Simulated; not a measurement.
Functionals compared on NH2 on the 1x1 (111) surface of rock-salt TiN (cut with top plane Ti), one in a 2x2 cell, started at the site 'over N at depth 1.1 Å', in the program (plane waves, PAW). The structure was relaxed with PBE; the other rows are single points on it, each with its references at the same level. Cutoff 420 eV (500 eV for r2SCAN).

Host crystal: rock-salt TiN, a metal or without a clear band gap (PBE).

Model: 31-atom slab, 7.2 Å thick at the start under the adsorbate (thin: gaps and levels are the slab's own), 5x5x1 mesh, Fermi-Dirac 0.1 eV, dipole correction, 12 atoms held, the rest relaxed; start symmetry kept, larger cells not searched; no spin, no spin-orbit, no U, no dispersion correction. At the end it is bonded to 3 Ti. In PBE this state lies 0.08 eV over the lowest of the starts that converged ('top Ti'). These notes are the PBE run's. Adsorption energies are against NH3(g) − ½ H2(g). A negative adsorption energy means that the adsorbate is more stable on the surface than in its reference.

| functional | adsorption energy (eV) | work function of the top face (eV) | change of the work function (eV) | rough cost of the single point |
|---|---|---|---|---|
| PBE | -1.53 | 3.52 | -1.12 | – |
| RPBE | -1.27 | 3.41 | -1.12 | about 3 core-minutes (a rough figure) |
| r2SCAN | ___ | ___ | ___ | roughly 8 core-minutes |

Question: What belongs in the gaps?

Answer: 
- r2SCAN, adsorption energy (eV): -1.77
- r2SCAN, work function of the top face (eV): 3.54
- r2SCAN, change of the work function (eV): -1.24

The program is a quantum-chemistry and plane-wave code.
